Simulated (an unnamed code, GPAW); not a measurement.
# One structure in several programs: YbGe2Ru2 (I4/mmm, 5 atoms in the cell)

Self-consistent single point, at a second geometry (lattice scaled by 0.98). First geometry:

```
CELL_PARAMETERS angstrom
     -2.13849     2.13849     4.96124
      2.13849    -2.13849     4.96124
      2.13849     2.13849    -4.96124
ATOMIC_POSITIONS crystal
  Yb 0.00000 0.00000 0.00000
  Ge 0.63113 0.63113 0.00000
  Ge 0.36887 0.36887 0.00000
  Ru 0.25000 0.75000 0.50000
  Ru 0.75000 0.25000 0.50000
```

Shared settings, as the unnamed code writes them: kpoints.mp_grid.grid = 6 6 6; scf.occupations.method = gaussian; scf.occupations.width = 0.1 eV. Potentials and cutoffs stand in the table.

```
code                                                            model  ΔF from the first geometry (meV/atom)  pressure (GPa)  largest force (eV/Å)  cutoff
------  -------------------------------------------------------------  -------------------------------------  --------------  --------------------  ------
unnamed                           LDA (PW92), PAW files made with PBE                                  -35.5           -1.02                 0.201  420 eV
GPAW    LDA (Perdew-Wang 92), GPAW PAW datasets LDA (gpaw-data 1.0.1)                                  -33.7           -0.63                 0.136  800 eV
```

On the unnamed code's run: spin-orbit coupling is off. Spin polarisation is off.

The spread over the programs that give each value: ΔF from the first geometry within 1.8 meV/atom; pressure within 0.39 GPa; largest force within 0.065 eV/Å.

The unnamed code's pressure is given at a fixed set of plane waves, as the other plane-wave codes print theirs; with its correction for the finite basis it is -0.87 GPa.

The starting cell comes from a database of computed structures (which also holds hypothetical and non-ambient phases and stackings), without a prior relaxation at this level. For this run, on top of that: lattice scaled by 0.98.

Left out of this page: Elk (not drawn, or without a comparable value); FLEUR (with a known weakness of the program).

Keys are those of the unnamed code.
